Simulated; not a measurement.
## Work function of Ru(0001) slab by several functionals

All runs by the program (plane waves, PAW, no spin-orbit coupling): 8 layers on the in-plane lattice of PBE, ions relaxed at each level.

```
level   work function (eV)  rough cost against PBE (one kind of shared host)
------  ------------------  ------------------------------------------------
LDA                   5.31                              within a factor of 2
PBE                   4.99                                                 1
PBEsol          (withheld)                              within a factor of 2
r2SCAN          (withheld)                                     about 3 times
```

Task: Some entries are withheld; supply them.

Result: 
- PBEsol, work function (eV): 5.09
- r2SCAN, work function (eV): 4.97

The program is a quantum-chemistry and plane-wave code.
